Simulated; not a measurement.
The parent structure is CdTe in the wurtzite structure (space group P6_3mc, No. 186; a = 4.675 Å, c = 7.666 Å; a cell from a computed database, its experimental status unchecked). Axes: x lies along a and z along c of the hexagonal cell.

(Cell as relaxed with PBE.)

Levels (PAW, earlier PAW set): PBE (420 eV, spin-orbit coupling left out); r2SCAN (500 eV, scalar-relativistic without spin-orbit coupling).

Each level relaxes its own structure.

| base | PBE | r2SCAN |
|---|---|---|
| volume per atom | 36.27 Å³ | 35.29 Å³ |
| lattice parameter a | 4.675 Å | 4.632 Å |
| band gap | 0.61 eV | 1.21 eV |

Perturbation: compressive biaxial strain of 4.70 % in the plane normal to [001], as in epitaxy on a mismatched substrate; the out-of-plane cell vector and the atoms relax.

```tsv
quantity	PBE	r2SCAN
out-of-plane strain	+3.59 %	___
electron mass	0.060 mₑ (at Γ)	___
valence-band top at Γ (three highest levels, from the VBM)	0.00, 0.00, -0.60 eV	___
shift of the gap caused by the change	-0.11 eV	___
```

Task: What does r2SCAN give?

Result: 
- out-of-plane strain, r2SCAN: +3.76 %
- electron mass, r2SCAN: 0.078 mₑ out of plane, 0.11 mₑ in plane (at Γ)
- valence-band top at Γ (three highest levels, from the VBM), r2SCAN: 0.00, 0.00, -0.65 eV
- shift of the gap caused by the change, r2SCAN: -0.18 eV

PBE's out-of-plane strain lies 0.17 % below r2SCAN's; PBE's shift of the gap caused by the change lies 0.063 eV above r2SCAN's. Neither level is exact; r2SCAN is the comparison here, not a measurement.

Spin-orbit coupling, missing from the scalar runs, can matter with Te. Effective masses come from finite differences of ±0.01 Å⁻¹. Whether these cells are dynamically stable was not tested. This is not the structure that CdTe has at room temperature and ambient pressure.
